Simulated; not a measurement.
## CdSe: response to strain

Base system: CdSe in the zinc blende structure (space group F-43m, No. 216; a = 6.196 Å). Axes: x, y, z lie along the cube axes.

Strains are applied to the cell and any free atomic positions relax; under biaxial strain the out-of-plane vector relaxes too.

Calculations: PBE, no SOC.

Candidates:
(a) biaxial strain −1.00 %, plane normal [001], relaxed out of plane
(b) biaxial strain −2.50 %, plane normal [001], relaxed out of plane
(c) biaxial strain +3.00 %, plane normal [001], relaxed out of plane
(d) biaxial strain −1.50 %, plane normal [001], relaxed out of plane

Question: Order them by out-of-plane strain, lowest first.

Answer: (c) biaxial strain +3.00 %, plane normal [001], relaxed out of plane (-4.29 %), (a) biaxial strain −1.00 %, plane normal [001], relaxed out of plane (+1.35 %), (d) biaxial strain −1.50 %, plane normal [001], relaxed out of plane (+2.02 %), (b) biaxial strain −2.50 %, plane normal [001], relaxed out of plane (+3.36 %)

Whether these cells are dynamically stable was not tested.
